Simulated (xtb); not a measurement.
xtb 6.7.1, GFN1-xTB: Co(acac)(hfac)(OH2)2, charge 0, multiplicity 4, 35 atoms. The geometry is a generated start, not checked to be a minimum at this level.

* **method**: GFN1-xTB
* **--acc**: 1 (default)
* **--etemp (K)**: 300 (default)
* **detailed input (--input)**: none: ANC optimiser, Lindh (1995) Hessian, microcycle=20, maxdispl=1.0, hlow=0.01 (default)
* **basis functions**: 122
* **valence electrons**: 139

Charge 0 and multiplicity 4 are set for this test and not shown to be the ground state. GFN-xTB has no spin term: --uhf 3 sets the occupations alone.

The structure is relaxed from this start with --opt LEVEL for the levels crude, sloppy, loose, lax, normal, tight, vtight, extreme, once each. Up to the end of the extreme run atoms move by at most 1.3 Å along an axis.

Problem. Choose the cheapest level whose final energy lies within 5 meV of that of extreme.

Solution. tight: 135 cycles against 200, ending 0.25 meV above.

```csv
level,cycles,energy above the extreme run (meV),gradient norm (eV/Å)
crude,4,150,0.40
sloppy,12,110,0.16
loose,16,100,0.13
lax,19,99,0.10
normal,44,90,0.025
tight,135,0.25,0.0072
vtight,152,0.022,0.0025
extreme,200,—,0.0012
```
